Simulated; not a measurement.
**A computed series for CdSe: carrier doping**

Start from CdSe in the wurtzite structure (space group P6_3mc, No. 186).

CdSe is taken in the hexagonal space group P6₃mc (No. 186), the wurtzite structure, Pearson symbol hP4. Lattice parameters: a = 4.3827 Å, b = 4.3827 Å, c = 7.1545 Å, α = 90.00°, β = 90.00°, γ = 120.00°. Cd on 2b is surrounded by 4 Se at 2.682–2.688 Å (tetrahedral). Se on 2b is coordinated by 4 Cd at 2.682–2.688 Å (tetrahedral). (Neighbours: up to the widest gap in distance over summed covalent radii, below 1.35, at either atom; cation-cation and far metal-metal contacts left out.)

Carriers are added at fixed cell with a uniform background; the Fermi–Dirac width is that of 300 K.

Level of theory: PBE, PAW, cutoff 420 eV, without spin-orbit coupling.

Notes on the quantities. Fermi level from band edge: Fermi level relative to the doped band's edge (positive inside the band; to 0.05 eV). Largest internal atomic displacement: at most 0.003 Å throughout; on the 16×16×8 k-mesh used, the differences between rows are too small to be read as a trend with doping.

```tsv
variant	gap between the host's bands	largest internal atomic displacement	Fermi level from band edge
undoped	0.54 eV	–	–
electrons 2.0×10^21 cm⁻³	0.49 eV	0.001 Å	+1.85 eV
electrons 3.0×10^21 cm⁻³	0.46 eV	0.003 Å	+2.05 eV
electrons 5.0×10^21 cm⁻³	0.42 eV	0.002 Å	+2.25 eV
holes 2.0×10^21 cm⁻³	0.63 eV	0.002 Å	+0.25 eV
holes 3.0×10^21 cm⁻³	0.67 eV	0.002 Å	+0.35 eV
holes 5.0×10^21 cm⁻³	0.75 eV	0.003 Å	+0.45 eV
```

Carriers are added with a uniform compensating background; total energy and stress of such cells depend on the potential's zero and are not compared; many-body gap narrowing is missing at this level. No phonon test of stability was made.
